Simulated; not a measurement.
Consider a 20-atom cell of (Sr,Pb)ZrO3 started in the perovskite structure, site fractions Sr 0.500, Pb 0.500, short-range order +0.33 among the nearest mixed sites of the first mixed sublattice (0 is random, a negative value favours unlike neighbours), space group Pmc2_1 at the end, an ordered arrangement that its symmetry holds. Its start, already close to relaxed from earlier steps:

```xyz
20
Lattice="4.1866 4.1869 0.0009 -4.1598 4.1599 -0.0001 0.0010 0.0009 8.3056" Properties=species:S:1:pos:R:3 pbc="T T T"
Sr     0.1602     0.1822     0.0144
Pb     0.1381     0.3043     4.1624
Sr     0.1711     4.3603     0.0148
Pb     0.2911     4.3466     4.1629
Zr     2.1500     2.1516     2.0545
Zr     2.1486     2.1517     6.2756
Zr    -2.0479     2.1632     2.0541
Zr    -2.0485     2.1622     6.2757
O      1.7118     2.3210     0.0110
O      2.1554     1.8119     4.1637
O     -1.8781     1.7235     0.0109
O     -2.3798     2.1668     4.1640
O     -1.8787     4.1774     1.7103
O     -1.8695     4.1772     6.6150
O      1.7741     4.1807     2.2624
O      1.7651     4.1808     6.0649
O     -0.0191     1.7877     2.2628
O     -0.0190     1.7769     6.0636
O      0.0045     6.4811     1.7120
O      0.0044     6.4895     6.6135
```

Level of theory: PBE (plane waves to 420 eV, PAW). No spin–orbit coupling; with elements this heavy it can move edges by tenths of an eV. Its k-point mesh 4×4×3, Fermi–Dirac width 0.01 eV.

Problem. Predict the alloy's volume, bond lengths and gap.

Solution. 
- volume per atom = 14.43 Å³
- O–Zr bonds (within 1.22 times the sum of covalent radii) = 2.121 Å on average, from 2.049 to 2.205 (24)
- O–Sr bonds (within 1.22 times the sum of covalent radii) = 2.695 Å on average, from 2.558 to 2.790 (16)
- Sr–Zr contacts between cations, not bonds (within 1.22 times the sum of covalent radii) = 3.588 Å on average, from 3.473 to 3.711 (16)
- Pb–Zr contacts between cations, not bonds (within 1.22 times the sum of covalent radii) = 3.631 Å on average, from 3.445 to 3.823 (16)
- Pb is bonded to O as well, at distances not listed here
- check of the structure type = not passed: over a tenth of the atoms count other neighbours than the ideal type within 1.2 times their shortest bond (scaled by covalent radii), so no mixing enthalpy is given
- PBE gap over the mesh and listed points off it = 3.68 eV
